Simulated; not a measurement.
The starting structures come from a database of crystals and need not be the phases stable at ambient conditions.

## Evanescent states of RbSrCO3F (P-6m2, not sure to be the ambient phase, 7 atoms a cell, 17.4 Å³ an atom, -3 GPa at this level) along the normal of (100)

Computed with r2SCAN (plane waves, PAW).

The gap is the functional's own, uncorrected, and κ follows it; spin-orbit coupling is left out. Mid-gap values are interpolated between the computed energies.

Energies count from the valence-band top; κ is the least over a 6×6 mesh across the current.

| E (eV) | κ (1/Å) | where |
|---|---|---|
| 0.11 | 0.191 | off Γ |
| 0.33 | 0.307 | off Γ |
| 0.55 | 0.373 | off Γ |
| 0.77 | 0.418 | off Γ |
| 0.99 | 0.452 | off Γ |
| 1.21 | (withheld) | off Γ |
| 1.43 | (withheld) | Γ |
| 1.65 | (withheld) | Γ |
| 1.87 | (withheld) | Γ |
| 2.09 | (withheld) | Γ |
| 2.31 | (withheld) | Γ |
| 2.53 | (withheld) | Γ |
| 2.75 | (withheld) | Γ |
| 2.97 | (withheld) | Γ |
| 3.19 | (withheld) | Γ |
| 3.41 | (withheld) | Γ |
| 3.63 | 0.364 | Γ |
| 3.85 | 0.330 | Γ |
| 4.07 | 0.288 | Γ |
| 4.29 | 0.235 | Γ |
| 4.51 | 0.158 | Γ |

Problem. Fill in the missing entries.

Solution. 
- 1.21, κ (1/Å): 0.478
- 1.43, κ (1/Å): 0.484
- 1.65, κ (1/Å): 0.484
- 1.87, κ (1/Å): 0.483
- 2.09, κ (1/Å): 0.478
- 2.31, κ (1/Å): 0.472
- 2.53, κ (1/Å): 0.462
- 2.75, κ (1/Å): 0.450
- 2.97, κ (1/Å): 0.434
- 3.19, κ (1/Å): 0.415
- 3.41, κ (1/Å): 0.391
